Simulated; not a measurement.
The parent structure is OsSb₂ (space group Pnnm, No. 58; a = 5.955 Å, b = 6.688 Å, c = 3.205 Å). Axes: x, y, z lie along a, b, c of the conventional cell.

It is then changed as follows: uniaxial strain ε_zz = +2.34 %, all other strain components held at zero; the atoms relax in the strained cell.

Levels (PAW): PBEsol (420 eV, no SOC); r2SCAN (500 eV, spin-orbit coupling left out); HSE06 (420 eV, spin-orbit coupling left out).

At the geometry relaxed with PBEsol, these levels gave the following band gaps, in shuffled order: (a) 0.78 eV, (b) 0.47 eV, (c) 0.29 eV.

Question: Match each gap to its level.

Answer: (a) HSE06; (b) r2SCAN; (c) PBEsol.

Single points use the geometry relaxed with PBEsol. HSE06 gaps are upper bounds (no full band path). Spin-orbit coupling, missing from the scalar runs, can matter with Os and Sb. Stability against distortions was not tested. A zero or small gap of OsSb2 under uniaxial strain ε_zz = +2.34 % can be the functional's error rather than a property of the material.
